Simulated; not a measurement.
A self-consistent single point of CaBi₂ (Cmcm, 6 atoms in the cell) with the unnamed code.

Level of theory: PBEsol, PAW files made with PBE (plane waves; the unnamed code).

```
CELL_PARAMETERS angstrom
      2.38911    -8.62034     0.00000
      2.38911     8.62034     0.00000
      0.00000     0.00000     4.55919
ATOMIC_POSITIONS crystal
  Ca 0.89853 0.10147 0.75000
  Ca 0.10147 0.89853 0.25000
  Bi 0.56380 0.43620 0.75000
  Bi 0.43620 0.56380 0.25000
  Bi 0.25585 0.74415 0.75000
  Bi 0.74415 0.25585 0.25000
```

Reference input (self-consistent single point, DFT, PBEsol, plane waves, PAW files made with PBE): basis.ecutwfc = 420 eV; kpoints.mp_grid.grid = 5 5 5; hamiltonian.xc = pbesol; hamiltonian.pseudopotentials = {kind: paw} (the program's default PAW files); scf.occupations.method = cold; scf.occupations.width = 0.1 eV. This run's input differs from it in these lines:

Unnamed-code input:
```diff
@@ -15,3 +15,3 @@
 kpoints:
-  mp_grid: { grid: [5, 5, 5] }
+  mp_grid: { grid: [6, 6, 6] }
 hamiltonian:
@@ -20,3 +20,3 @@
 scf:
-  occupations: { method: cold, width: 0.1 }
+  occupations: { method: cold, width: 0.3 }
 output:
```

The program printed (abridged):

```
SCF iter   1: F=—  HF=-52572.937713 eV  |F-HF|=—  |Δ(HF+E_count)|=         —  Δρ=5.26e-2  dr2=2.00e1  ethr=3.10e-3  ⟨swp⟩=10.4  Hψ=11855  notcnv=0
all-band conjugate gradients solve this SCF's bands
preconditioner: auto → Kerker (q_TF=auto, 2.367 Å⁻¹)
SCF iter   2: F=—  HF=-52569.718862 eV  |F-HF|=—  |Δ(HF+E_count)|=    3.22e0  S|Δr|=    0.00e0  Δρ=1.90e-2  dr2=3.71e0  ethr=3.10e-3  ⟨swp⟩=3.1  Hψ=6065  notcnv=0  defer=7
   [... lines left out ...]
SCF iter   8: F=—  HF=-52568.861664 eV  |F-HF|=—  |Δ(HF+E_count)|=   8.16e-5  S|Δr|=    0.00e0  Δρ=2.53e-5  dr2=2.81e-6  ethr=3.49e-8  ⟨swp⟩=2.0  Hψ=2902  notcnv=0  defer=44
SCF iter   9: F=—  HF=-52568.861664 eV  |F-HF|=—  |Δ(HF+E_count)|=   5.44e-7  S|Δr|=    0.00e0  Δρ=8.26e-6  dr2=2.48e-7  ethr=3.51e-9  ⟨swp⟩=2.0  Hψ=3380  notcnv=0  defer=44
SCF iter  10: F=-52568.861664 eV  HF=-52568.861664 eV  |F-HF|=9.46e-9  |Δ(HF+E_count)|=   5.70e-8  S|Δr|=    0.00e0  Δρ=2.52e-6  dr2=2.21e-8  ethr=1.25e-10  ⟨swp⟩=12.4  Hψ=11834  notcnv=0
SCF 1 converged in 10 iterations: F = -52568.861664 eV  dr2 = 2.21e-8
Stability not checked (fill_not_monotonic)
Free energy (F): -52568.861664 eV
Internal energy: -52568.880774 eV  (E = F + TS)
E sigma→0 (E₀):  -52568.868034 eV
Entropy (-TS):   0.019110 eV (3.185 meV/atom)
Fermi energy:    9.900007 eV
--- Forces (eV/Å), atoms counted from 1 ---
  atom   1  Ca     0.00000000    -0.09606113     0.00000000
  atom   2  Ca     0.00000000     0.09606113     0.00000000
  atom   3  Bi     0.00000000    -0.03329318     0.00000000
  atom   4  Bi     0.00000000     0.03329318     0.00000000
  atom   5  Bi     0.00000000    -0.05331002     0.00000000
  atom   6  Bi     0.00000000     0.05331002     0.00000000
--- Stress (GPa, compression-positive) ---
       -1.907142       0.000000       0.000000
        0.000000      -1.539190       0.000000
        0.000000       0.000000      -1.976642
  P = ⅓ Tr σ = -1.8077 GPa (-18.077 kbar)
  The stress holds the Pulay correction. Without it, at fixed plane waves, as pw.x and ABINIT print it: P = -1.8159 GPa
```

The run converged in 10 iterations. Against the reference run the free energy is nearly the same (within 1 meV/atom), the pressure goes from -1.63 to -1.81 GPa and the largest force goes from 0.103 eV/Å (on Bi) to 0.096 eV/Å (on Ca). The forces on single atoms change far more than that: on Ca from 0.032 to 0.096 eV/Å, on the first Bi pair from 0.103 to 0.033 eV/Å. Mesh and smearing were changed together, so their effects can't be told apart, and the forces and pressure of this metal shouldn't be taken as converged at these coarse meshes.

The starting cell comes from a database of computed structures (which also holds hypothetical and non-ambient phases and stackings), without a prior relaxation at this level. The unnamed code's pressure includes its estimate of the finite-basis (Pulay) stress.
